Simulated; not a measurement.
**What tensor shear ε_xy = +0.86 % does to K**

The reference is K in the bcc (W type) structure (space group Im-3m, No. 229; a = 5.2881 Å; relaxed with 0.1 eV smearing). Axes: x, y, z lie along the cube axes.

One thing is altered: a pure shear with ε_xy = ε_yx = 0.0086; the atoms relax in the strained cell.

The values are results of Kohn–Sham DFT with the PBE functional, run with PAW and 420 eV plane waves, no spin-orbit coupling, not measurements. Settings: 18×18×18 k-points, 0.1 eV Fermi–Dirac smearing.

```json
[
 {"quantity": "volume per atom", "base": "73.94 Å³", "changed": "73.93 Å³", "shift": "-0.01 Å³"},
 {"quantity": "energy relative to the base (free energy F)", "base": "0 meV/atom", "changed": "+0.2 meV/atom", "shift": "+0.2 meV/atom"},
 {"quantity": "pressure (mean of the normal stresses, compression positive)", "base": "0.0 GPa", "changed": "0.0 GPa", "shift": "0.0 GPa"},
 {"quantity": "band gap", "base": "zero", "changed": "zero", "shift": "–"},
 {"quantity": "stress (xx, yy, zz, yz, xz, xy; compression positive)", "base": "–", "changed": "(0.0, 0.0, 0.0, 0.0, 0.0, 0.0) GPa", "shift": "–"}
]
```

Whether these cells are dynamically stable was not tested.
